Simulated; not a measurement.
Take CdGeAs2 in the chalcopyrite structure (space group I-42d, No. 122) as the base.

```
CdGeAs2
1.0
   -3.02366     3.02366     5.74486
    3.02366    -3.02366     5.74486
    3.02366     3.02366    -5.74486
Cd Ge As
2 2 4
Direct
  0.75000   0.25000   0.50000
  0.00000   0.00000   0.00000
  0.25000   0.75000   0.50000
  0.50000   0.50000   0.00000
  0.15172   0.12500   0.52672
  0.59828   0.62500   0.47328
  0.37500   0.84828   0.97328
  0.87500   0.40172   0.02672
```

Cartesian axes are those of the cell as printed.

Computed with PBE, no spin-orbit coupling.

Perturbation: tensor shear ε_xy = −2.80 % (engineering shear γ = -0.0560); the atoms relax in the strained cell.

Q: What happens to the energy relative to the base, stress and largest internal atomic displacement?

A: The energy grows by 8.9 meV/atom; the stress (xx, yy, zz, yz, xz, xy; compression positive) amounts to (0.10, 0.10, -0.03, 0.00, 0.00, 1.95) GPa; the largest internal atomic displacement is 0.038 Å.

Stability against distortions was not tested.
